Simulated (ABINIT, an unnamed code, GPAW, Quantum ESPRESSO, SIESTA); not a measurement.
**Code comparison for ZrNi₂P₂ (I4/mmm, 5 atoms in the cell)**

Self-consistent single point.

```
Zr(NiP)2
1.0
   -1.88834     1.88834     4.87944
    1.88834    -1.88834     4.87944
    1.88834     1.88834    -4.87944
Zr Ni P
1 2 2
Direct
  0.00000   0.00000   0.00000
  0.25000   0.75000   0.50000
  0.75000   0.25000   0.50000
  0.61774   0.61774   0.00000
  0.38226   0.38226   0.00000
```

All programs got the same cell, k-point mesh and kind of occupations (in the unnamed code's words: kpoints.mp_grid.grid = 8 8 8; scf.occupations.method = gaussian; scf.occupations.width = 0.02 Ry); potentials, basis and cutoffs are each program's usual ones.

```
code                                                                                                                                 model  pressure (GPa)  largest force (eV/Å)  k-points       cutoff
----------------  ------------------------------------------------------------------------------------------------------------------------  --------------  --------------------  --------  -----------
ABINIT                                                     LDA (PW92), norm-conserving pseudopotentials (PseudoDojo nc-sr-04 LDA standard)          -18.60                 0.731        59        49 Ha
unnamed                                                                                                LDA (PW92), PAW files made with PBE          -18.57                 0.740        59      default
Quantum ESPRESSO                                                                            LDA (PZ), PSlibrary PAW (LDA) pseudopotentials          -18.37                 0.722        59        55 Ry
GPAW                                                                         LDA (Perdew-Wang 92), GPAW PAW datasets LDA (gpaw-data 1.0.1)          -17.92                 0.668        59       800 eV
SIESTA            LDA PW92, numerical atomic orbitals TZP, PseudoDojo LDA standard norm-conserving potentials (rewritten from UPF to PSML)          -20.50                 0.933       296  grid 300 Ry
```

The spread over the programs that give each value: pressure within 2.58 GPa; largest force within 0.265 eV/Å.

The starting cell comes from a database of computed structures (which also holds hypothetical and non-ambient phases and stackings), without a prior relaxation at this level. Its lattice was rescaled by a random factor within 2.5 % of one. On the unnamed code's run: Spin polarisation is off, so a magnetic state, if there is one, cannot be reached. In the base run, with a pressure of about -19 GPa the cell is away from its equilibrium volume at this level.

Task: Why do the programs differ, and what cannot be compared?

Result: Differences of this kind can come from the potentials, where these differ, and from what each basis and cutoff leave unconverged. The valence holds different numbers of electrons (ABINIT 58, the unnamed code 58, Quantum ESPRESSO 42, GPAW 54, SIESTA 58). The zero of total energies and Fermi levels follows the potentials and each program's conventions, so they are not compared here. SIESTA uses small atom-centred bases, whose incompleteness enters pressures, forces and empty levels differently from a plane-wave cutoff. The unnamed code's pressure is given at a fixed set of plane waves, as the other plane-wave codes print theirs; with its correction for the finite basis it is -18.53 GPa. The unnamed code's smearing width was typed in Ry to four decimals, but it matches the others to well within one per cent, too closely to explain the differences here. The same LDA comes in different parametrisations, which differ slightly. The programs reduce the same mesh by symmetry to different extents, which changes the work and not the result. In the pressure, SIESTA (by 2.03) lies more than 1 GPa from the median of the plane-wave programs. In the force vectors, SIESTA (by 0.206) lies more than 0.08 eV/Å from the median of the plane-wave programs.

Left out of this page: Elk and FLEUR (not drawn, or without a comparable value).

Keys are those of the unnamed code.
